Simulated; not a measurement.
Consider HgTe in the zinc blende structure (space group F-43m, No. 216; a = 6.510 Å).

Modification: Pt takes the place of Te on all its sites; the structure is relaxed again.

Levels (PAW): PBEsol (420 eV, no spin-orbit coupling); PBEsol+SOC (420 eV, with spin-orbit coupling).

The geometry is relaxed with PBEsol.

- PBEsol pressure = 0.0 GPa

**Question.** What does PBEsol+SOC give at this geometry for the pressure?

**Answer.** The pressure goes from zero to -0.6 GPa.

Single points use the geometry relaxed with PBEsol. The spin-orbit shifts are approximate. Whether these cells are dynamically stable was not tested. As relaxed here, HgPt is a hypothetical phase, not in the database extracts checked. The runs without spin-orbit coupling are not spin-polarised.
